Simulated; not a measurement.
# Contacts of Ta

Plane-wave PAW runs of the program at PBE, 420 eV, without spin–orbit coupling and spin-polarised for magnetic metals alone: periodic stacks cut from bulk faces, the metal strained to the host (the table gives the mean over both in-plane axes; in (2) and (4) the metal is compressed along one and stretched along the other, in (4) by nearly as much, so that its small mean hides large strains), one local minimum each, barriers from the potential line-up. PBE gaps are too small, so electron and hole barriers sum to less than measured.

```
metal face       host face  atoms; faces of host | metal; metal's strain (%)  hole barrier (eV)  electron barrier (eV)
------------  ------------  ------------------------------------------------  -----------------  ---------------------
(1) Ta (001)  SiC-3C (001)                             79; C/C | Ta/Ta; +4.3               1.09                   0.28
(2) Ta (110)      Si (001)                           60; Si/Si | Ta/Ta; -2.0                  …                      …
(3) Ta (110)      Si (110)                           56; Si/Si | Ta/Ta; -4.8                  …                      …
(4) Ta (110)  SiC-3C (110)                        108; CSi/CSi | Ta/Ta; -0.1               1.14                   0.23
```

Question: What belongs in the gaps?

Answer: 
- (2) Ta (110), hole barrier (eV): 0.24
- (2) Ta (110), electron barrier (eV): 0.37
- (3) Ta (110), hole barrier (eV): 0.36
- (3) Ta (110), electron barrier (eV): 0.25
